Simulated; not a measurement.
## A computed series for AlAs: alloy series

Take AlAs in the zinc blende structure (space group F-43m, No. 216) as the base.

```
CELL_PARAMETERS angstrom
      0.00000     2.83713     2.83713
      2.83713     0.00000     2.83713
      2.83713     2.83713     0.00000
ATOMIC_POSITIONS crystal
  As 0.75000 0.75000 0.75000
  Al 0.00000 0.00000 0.00000
```

The other end (x = 1) is GaAs in the zinc blende structure (space group F-43m, No. 216): 22.66 Å³/atom, gap 0.42 eV.

Ga replaces a fraction x of Al; each row is one arrangement (x, atoms in the cell, starting space group or random), fully relaxed.

Computed with PBEsol, no spin-orbit coupling, earlier PAW set.

Notes on the quantities. deviation of the volume from the linear: Vegard-type) interpolation.

```csv
variant,mixing energy,density,shortest interatomic distance,deviation of the volume from the linear
base,–,3.70 g/cm³,4.643 bohr,–
"x(Ga) = 0.25, 8 atoms, P-4m2",+2 meV/atom,4.10 g/cm³,4.638 bohr,0.0 %
"x(Ga) = 0.667, 6 atoms, Imm2",+3 meV/atom,4.76 g/cm³,4.630 bohr,+0.1 %
"x(Ga) = 0.75, 8 atoms, Amm2",+3 meV/atom,4.90 g/cm³,4.630 bohr,0.0 %
```

The volume follows the linear interpolation to about 0.1 % or better in every row; differences between the rows at that level are too small to read as a trend.

These are small ordered cells, not random alloys; other orderings at the same x differ. No phonon test of stability was made.
